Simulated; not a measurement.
## CH3 on the 1x1 (100) surface of monoclinic ZrO2 (cut with top plane 2 O), one in a 1x1 cell, started at the site 'top O'

Host crystal: monoclinic ZrO2, with a band gap (PBE, scalar-relativistic without spin-orbit coupling).

All values below come from PBE (plane waves to 420 eV, PAW).

Slab: 28 atoms, 9.4 Å thick at the start under the adsorbate (thin: gaps and levels are the slab's own); k 4x4x1, smearing 0.01 eV, dipole-corrected; 12 atoms held, the rest relaxed; no symmetry held; spin-polarised, no spin-orbit, no U, no dispersion correction. The starting moment vanished. At the end it is bonded to O. In PBE it is, or lies within 0.03 eV of, the lowest of the starts that converged.

```json
{
  "adsorption energy against CH4(g) − ½ H2(g)": "2.00 eV",
  "gap_of_the_slab_on_its_k_mesh": "0.15 eV",
  "highest_filled_level_below_the_top_vacuum_level": "2.20 eV",
  "change_of_the_step_from_the_bottom_to_the_top_vacuum_level_against_the_clean_slab": "-2.02 eV",
  "energy_released_by_relaxation": "0.90 eV",
  "height of the binding atom over the mean of the host atoms within 0.3 Å of the top one": "2.798 bohr",
  "magnetic_moment_of_the_cell": "0.00 μB",
  "nearest_host_atoms_of_the_binding_atom": "O at 1.42 Å, O at 3.11 Å, Zr at 3.22 Å",
  "largest_move_of_a_host_atom": "0.28 Å",
  "caution": "the clean host was not checked against rearrangement in a larger or rattled cell",
  "cost": "very roughly 40 core-minutes"
}
```

A negative adsorption energy means that the adsorbate is more stable on the surface than in its reference.
